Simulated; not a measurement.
# metastable polar orthorhombic ZrO2: the defect B on the Zr site

Computed with PBE, PAW (plane waves to 420 eV). A supercell of 96 sites (2×2×2 repeats of a cell of 12 atoms) was used; the energies come from a 2×2×2 shifted sampling of its zone. Site at the start: the Zr site. Charged cells carry a point-charge image correction with potential alignment at far atoms. Dielectric constants: PBE linear response of the host. A cell of this size leaves errors of a few tenths of an eV.  Spin–orbit coupling is left out. Each state is the lowest found from its start.

Formation energies E_f are given with the Fermi level at the valence-band maximum. Chemical conditions: O-rich (Δμ(Zr) = -10.19 eV, Δμ(B) = -5.92 eV, bounded by B2O3 (P3_121); only phases computed here count, gases as isolated molecules at 0 K); Zr-rich (Δμ(Zr) = 0.00 eV, Δμ(B) = -1.53 eV, bounded by ZrB2 (P6/mmm); only phases computed here count, gases as isolated molecules at 0 K). Reference phases: B: alpha boron, Zr: hcp Zr.

Charges with a result: +1, 0, −1. Others weren't obtained, and one of them could lie lower, also by skipping a charge.

| charge | moment (μB) | point group | largest move off a lattice site (Å) | image correction with alignment (eV) | E_f, O-rich (eV) | E_f, Zr-rich (eV) |
|---|---|---|---|---|---|---|
| +1† | not spin-polarised | – | 1.20 | -0.30 | – | – |
| 0 | 1.0 | C1 | 1.20 | 0.00 | 2.74 | 8.54 |
| −1 | not spin-polarised | C1 | 1.22 | 0.37 | 2.93 | 8.73 |

† Not settled in this cell, so no level is given: charge +1: a level filled in part, carriers not clearly localised, level within 0.1 eV of a band edge or past it.

Point groups are those of the whole cell at tolerances of 0.03 and 0.1 Å ("near" where only the looser one holds); none is given for unsettled states.

Transition levels above the valence-band maximum: ε(0/−1) = 0.19 eV. With a charge missing or unsettled, these needn't be thermodynamic levels.

Flagged in the runs: a host whose relaxation on this sampling wasn't shown to rest, a strain field that reaches the edge of the cell.

All states together cost about 4 core-hours (a rough figure).
